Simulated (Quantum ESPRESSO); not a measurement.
Quantum ESPRESSO is run on ZnO (P6_3mc, 12 atoms in the cell), and the run fails. The aim is a self-consistent single point with DFT, PBE, plane waves, PSlibrary PAW (PBE) pseudopotentials.

The input file:

```fortran
&CONTROL
   calculation = 'scf'
   prefix = 'run'
   outdir = './tmp/'
   pseudo_dir = './'
   tprnfor = .true.
   tstress = .true.
/
&SYSTEM
   ibrav = 4
   celldm(1) = 5.93465569
   celldm(3) = 4.9069577593
   nat = 12
   ntyp = 2
   ecutwfc = 55
   ecutrho = 330
   occupations = 'smearing'
   smearing = 'marzari-vanderbilt'
   degauss = 0.0073499
/
&ELECTRONS
   conv_thr = 1.0d-10
   mixing_beta = 0.3
/
ATOMIC_SPECIES
Zn    65.3800  Zn.pbe-dn-kjpaw_psl.1.0.0.UPF
O     15.9990  O.pbe-n-kjpaw_psl.0.1.UPF
ATOMIC_POSITIONS {fractional}
Zn    0.00000000    0.00000000    0.00000000
Zn    0.00000000    0.00000000    7.70511250
Zn    1.57024227    0.90657980   12.84056998
Zn    0.00000000    1.81315960    5.13545748
Zn    1.57024227    0.90657980    2.56580246
Zn    0.00000000    1.81315960   10.27091496
O     0.00000000    0.00000000   13.47778279
O     0.00000000    0.00000000    5.77267029
O     1.57024227    0.90657980   10.90812777
O     0.00000000    1.81315960    3.20301527
O     1.57024227    0.90657980    0.63952434
O     0.00000000    1.81315960    8.34463684
K_POINTS {automatic}
5 5 1  0 0 0
```

Log, with long lists cut:

```
     This program is part of the open-source Quantum ESPRESSO suite
     for quantum simulation of materials; please cite

 %%%%%%%%%%%%%%%%%%%%%%%%%%%%%%%%%%%%%%%%%%%%%%%%%%%%%%%%%%%%%%%%%%%%%%%%%%%%%%
     Error in routine read_cards (1):
     unknown option for ATOMIC_POSITION: ATOMIC_POSITIONS {FRACTIONAL}
 %%%%%%%%%%%%%%%%%%%%%%%%%%%%%%%%%%%%%%%%%%%%%%%%%%%%%%%%%%%%%%%%%%%%%%%%%%%%%%

     stopping ...
```

Task: Read the log: what does the program object to, and what is the fix?

Result: The fault is a value that the program does not know. The key takes a closed list of words, and names differ between codes. Here it is the unit of ATOMIC_POSITIONS. To fix it, use the accepted word that fits the numbers: they are Cartesian lengths in Å, so `angstrom`. The word for fractional coordinates, `crystal`, would be accepted but would misplace the atoms. The program stopped before any SCF iteration.

An input that runs soundly differs in these lines (not the only fix; some lines may just follow from the change or write a value another way):
```diff
-ATOMIC_POSITIONS {fractional}
+ATOMIC_POSITIONS {angstrom}
```

With that input, the run converged in 13 iterations: free energy E − TS -23301.8117 eV; top of the valence band (on the code's own zero) 8.60 eV; gap on the k-point mesh 0.80 eV; pressure 18.05 GPa; largest force (vector length) 0.116 eV/Å (DFT, PBE, plane waves, PSlibrary PAW (PBE) pseudopotentials).

On the sound input: the starting cell was generated: these elements placed on a structure prototype, without a prior relaxation; it need not be a known phase or ordering of this composition. With a pressure of about 18 GPa the cell is away from its equilibrium volume at this level.
